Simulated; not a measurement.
Ga2O3 under a change: Ga on a O site (antisite)

Consider a 20-atom supercell of Ga₂O₃ in the corundum structure (space group R-3c, No. 167; a = 5.058 Å, c = 13.623 Å (hexagonal axes)) at its relaxed geometry.

One thing is altered: a neutral Ga on a O site (antisite), atoms relaxed at fixed cell, starting from a slightly rattled geometry.

Calculations: PBE (plane waves to 420 eV, PAW, no spin-orbit coupling). k-mesh 5×4×5 (Γ-centred); smearing 0.01 eV (Fermi–Dirac).

```json
{
 "gap_of_the_supercell": "zero (base 2.41 eV)",
 "total_moment_of_the_cell": "0.0 μB",
 "largest_displacement_of_a_host_atom_from_its_site_in_the_perfect_cell": "0.60 Å",
 "shift_of_the_substituted_atom_off_its_lattice_site": "0.79 Å"
}
```

Perfect Ga₂O₃ is non-magnetic, but the defect cell has an odd number of electrons, and a state with a moment was not ruled out for it. In so small a cell the defect repeats every few ångströms: this is an ordered compound, not a dilute defect. A case with no gap was solved on a k-mesh chosen for an insulator, which is coarse for it. Seeded moments were not kept for Ga on a O site (antisite). The defect cell was run spin-polarised and ends non-magnetic, with 0.0 μB.

The program is a first-principles code.
